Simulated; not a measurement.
A 109-atom cell of Ti interstitial in anatase TiO2, charge +4, off equilibrium (a step of a relaxation). All values below come from PBE, PAW (plane waves to 420 eV). 2×2×2 shifted k-points, no spin polarisation. The relaxation began from host sites, with small random moves. Other starts of this defect can end lower.

```
109
Lattice="11.396 0.000 0.000 0.000 11.396 0.000 0.000 0.000 9.701" Properties=species:S:1:pos:R:3 pbc="T T T"
Ti     0.012    -0.020     0.002
Ti     0.027     1.930     2.397
Ti     2.026    -0.016     7.402
Ti     1.968     1.927     4.763
O      0.023     0.012     2.023
O     -0.028     0.009     7.653
O      0.005     1.895     0.387
O      0.026     1.834     4.407
O      1.874     0.042     5.253
O      1.892    -0.005     9.318
O      1.904     1.903     2.786
O      1.783     1.844     6.786
Ti    -0.005     3.805    -0.016
Ti     0.006     5.709     2.423
Ti     1.896     3.815     7.257
Ti     1.897     5.684     4.832
O     -0.001     3.799     1.992
O     -0.010     3.739     7.665
O     -0.001     5.695     0.410
O     -0.007     5.683     4.419
O      1.911     3.804     5.266
O      1.897     3.796     9.254
O      1.896     5.698     2.844
O      1.881     5.700     6.843
Ti     0.005     7.591     0.006
Ti     0.006     9.514     2.416
Ti     1.904     7.601     7.281
Ti     1.909     9.422     4.858
O      0.000     7.615     2.008
O     -0.004     7.630     7.703
O     -0.003     9.516     0.426
O      0.019     9.679     4.502
O      1.879     7.583     5.270
O      1.897     7.606     9.280
O      1.888     9.496     2.847
O      1.893     9.495     6.838
Ti     3.823     0.001     0.040
Ti     3.834     1.911     2.400
Ti     5.711    -0.012     7.275
Ti     5.692     1.901     4.860
O      3.804     0.000     2.026
O      3.838     0.005     7.741
O      3.804     1.893     0.411
O      3.818     1.886     4.409
O      5.694     0.001     5.282
O      5.704    -0.002     9.286
O      5.711     1.897     2.853
O      5.697     1.893     6.856
Ti     3.797     3.806    -0.018
Ti     3.807     5.704     2.421
Ti     5.700     3.787     7.271
Ti     5.694     5.693     4.851
O      3.793     3.795     1.990
O      3.795     3.766     7.677
O      3.799     5.695     0.415
O      3.796     5.694     4.428
O      5.697     3.796     5.266
O      5.696     3.796     9.279
O      5.694     5.697     2.849
O      5.704     5.693     6.859
Ti     3.800     7.595    -0.006
Ti     3.798     9.487     2.433
Ti     5.701     7.595     7.279
Ti     5.697     9.492     4.860
O      3.794     7.599     2.000
O      3.792     7.612     7.697
O      3.795     9.503     0.433
O      3.796     9.516     4.429
O      5.695     7.597     5.276
O      5.694     7.600     9.283
O      5.702     9.491     2.861
O      5.697     9.498     6.867
Ti     7.577    -0.005     0.043
Ti     7.616     1.902     2.410
Ti     9.389    -0.043     7.385
Ti     9.393     1.986     4.790
O      7.600    -0.003     2.024
O      7.563     0.009     7.734
O      7.606     1.898     0.415
O      7.569     1.886     4.424
O      9.555     0.043     5.266
O      9.493    -0.009     9.316
O      9.486     1.908     2.813
O      9.611     1.823     6.804
Ti     7.599     3.795    -0.003
Ti     7.601     5.698     2.422
Ti     9.502     3.814     7.276
Ti     9.496     5.707     4.839
O      7.600     3.802     1.995
O      7.611     3.761     7.686
O      7.602     5.699     0.418
O      7.602     5.703     4.428
O      9.478     3.792     5.283
O      9.498     3.792     9.269
O      9.500     5.695     2.845
O      9.515     5.692     6.844
Ti     7.597     7.594     0.004
Ti     7.588     9.496     2.442
Ti     9.495     7.586     7.300
Ti     9.475     9.420     4.839
O      7.605     7.600     2.019
O      7.600     7.608     7.704
O      7.608     9.495     0.436
O      7.593     9.516     4.442
O      9.518     7.591     5.282
O      9.498     7.601     9.286
O      9.515     9.509     2.876
O      9.494     9.527     6.826
Ti     0.019     0.358     5.725
```

Which atoms (counted from 1) feel the largest forces, and how much energy is released by the end of this relaxation?


| atom | Fx | Fy | Fz | size (eV/Å) |
|---|---|---|---|---|
| Ti4 | 3.30 | 3.09 | -0.82 | 4.59 |
| Ti75 | -3.14 | -0.30 | 1.93 | 3.70 |
| Ti3 | 2.79 | -0.53 | 1.75 | 3.34 |
| Ti76 | -2.29 | 1.84 | -0.65 | 3.00 |
| Ti28 | 1.71 | -1.64 | -0.83 | 2.51 |
| O8 | -0.49 | -1.30 | 2.09 | 2.51 |
Relaxation lowers the energy by 2.89 eV.
